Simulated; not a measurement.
Base system: CsSnI₃ in the cubic perovskite structure (space group Pm-3m, No. 221; a = 6.130 Å).

The other end (x = 1) is LaSnI3 in the cubic perovskite structure (space group Pm-3m, No. 221; ferromagnetic; a hypothetical phase, not in the database extracts checked): 41.85 Å³/atom, gap zero; this end may not be an ambient phase.

The values are results of PBEsol, no spin-orbit coupling, not measurements.

Base values:

The magnetic state comes out as not spin-polarised.

Modification: a fraction x = 0.5 of the Cs sites is given to La, ordered in a cell of 10 atoms (starting symmetry P4/mmm) and fully relaxed.

Tabulated Pauling electronegativity and covalent radius: Cs 0.79, 2.44 Å; La 1.10, 2.07 Å.

Starting cell:

```yaml
crystal:
  lattice:
    - [-6.03520, 0.00000, 0.00000]
    - [0.00000, -6.03520, 0.00000]
    - [0.00000, 0.00000, 12.07040]
  atoms:
    - { symbol: Cs, position: [0.00000, 0.00000, 0.00000] }
    - { symbol: La, position: [0.00000, 0.00000, 0.50000] }
    - { symbol: Sn, position: [0.50000, 0.50000, 0.25000] }
    - { symbol: Sn, position: [0.50000, 0.50000, 0.75000] }
    - { symbol: I, position: [0.00000, 0.50000, 0.25000] }
    - { symbol: I, position: [0.00000, 0.50000, 0.75000] }
    - { symbol: I, position: [0.50000, 0.50000, 0.00000] }
    - { symbol: I, position: [0.50000, 0.50000, 0.50000] }
    - { symbol: I, position: [0.50000, 0.00000, 0.25000] }
    - { symbol: I, position: [0.50000, 0.00000, 0.75000] }
```

### Question
How does this affect the deviation of the volume from the linear, magnetic state and mixing energy?

### Answer
The deviation of the volume from the linear (Vegard-type) interpolation is +2.6 %; the magnetic state becomes ferromagnetic (base: not spin-polarised); the mixing energy is -0.10 eV/atom (to 0.01 eV only: unlike meshes or grids) (against an end that may be hypothetical).

The magnetic state is the one reached from the starting moments; the real material's order can differ, and small cells can't hold many antiferromagnetic ones. These are small ordered cells, not random alloys; other orderings at the same x differ. With I present, leaving out spin-orbit coupling can change the band edges. Stability against distortions was not tested. Many cubic perovskites are stable only at high temperature; tilts and polar distortions were not tested. A zero or small gap of CsSnI3 can be the functional's error rather than a property of the material.
